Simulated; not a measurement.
The parent structure is LiCl in the rock salt structure (space group Fm-3m, No. 225; a = 5.150 Å). Axes: x, y, z lie along the cube axes.

Method: PBE, no spin-orbit coupling.

Strains are applied to the cell and any free atomic positions relax; under biaxial strain the out-of-plane vector relaxes too.

One change was made to it. Results:

```json
[
 {"quantity": "volume per atom", "base": "17.08 Å³", "after": "16.61 Å³"},
 {"quantity": "energy relative to the base (free energy F)", "base": "0 meV/atom", "after": "+4.1 meV/atom"},
 {"quantity": "band gap", "base": "6.26 eV", "after": "6.35 eV"}
]
```

### Question
Name the change that was made.
(A) biaxial strain +3.00 %, plane normal [001], relaxed out of plane
(B) biaxial strain +2.00 %, plane normal [001], relaxed out of plane
(C) biaxial strain +0.50 %, plane normal [001], relaxed out of plane
(D) biaxial strain −2.50 %, plane normal [001], relaxed out of plane
(E) biaxial strain −1.50 %, plane normal [001], relaxed out of plane

### Answer
D, biaxial strain −2.50 %, plane normal [001], relaxed out of plane. For comparison, the volume per atom in the other runs: biaxial strain −1.50 %, plane normal [001], relaxed out of plane gives 16.79 Å³; biaxial strain +2.00 %, plane normal [001], relaxed out of plane gives 17.48 Å³; biaxial strain +0.50 %, plane normal [001], relaxed out of plane gives 17.18 Å³; biaxial strain +3.00 %, plane normal [001], relaxed out of plane gives 17.70 Å³.

Whether these cells are dynamically stable was not tested.
